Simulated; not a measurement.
**Effect of x(Ga) = 0.5, 4 atoms, R3m on InN**

The reference is InN in the zinc blende structure (space group F-43m, No. 216; a = 4.987 Å).

The other end (x = 1) is GaN in the zinc blende structure (space group F-43m, No. 216): 11.38 Å³/atom, gap 1.70 eV; this end may not be an ambient phase.

Now apply this change: Ga replaces 50.0 % of the In, ordered in a cell of 4 atoms (starting symmetry R3m) and fully relaxed.

Computed with DFT with PBEsol, PAW potentials and a 420 eV plane-wave cutoff, no spin-orbit coupling. k-mesh 11×11×11 (Γ-centred); smearing 0.05 eV (Fermi–Dirac).

- Volume per atom = 13.40 Å³ (base 15.50 Å³)
- Density = 6.59 g/cm³ (base 6.90 g/cm³)
- Shortest interatomic distance = 3.630 bohr (base 4.080 bohr)
- Band gap = 0.19 eV (base zero)
- Gap character (in this cell's own zone, which can be folded) = direct at Γ
- Valence-band top at Γ (three highest levels, from the VBM) = 0.00, 0.00, -0.29 eV
- Mixing energy = +0.07 eV/atom (to 0.01 eV only: unlike meshes or grids)
- Deviation of the volume from the linear (Vegard-type) interpolation = -0.3 %
- Mean first-shell distances = In–N 2.121 Å (end compound 2.159 Å), Ga–N 1.998 Å (end compound 1.948 Å)

Final structure:

```yaml
crystal:
  lattice:
    - [1.67493, 0.96702, 5.51523]
    - [-1.67493, 0.96702, 5.51523]
    - [0.00000, -1.93405, 5.51523]
  atoms:
    - { symbol: N, position: [0.13155, 0.13155, 0.13155] }
    - { symbol: N, position: [0.61696, 0.61696, 0.61696] }
    - { symbol: In, position: [0.00063, 0.00063, 0.00063] }
    - { symbol: Ga, position: [0.50086, 0.50086, 0.50086] }
```

Each cell is one ordered arrangement of few atoms, which overstates ordering effects compared with a random alloy. Whether these cells are dynamically stable was not tested. The final runs are not spin-polarised. This is not the structure that InN has at room temperature and ambient pressure. This is not the structure that GaN has at room temperature and ambient pressure. The zero or small gap of InGaN2 and InN can change with the level of theory. Labels are those of the standard path for the cell's own space group.
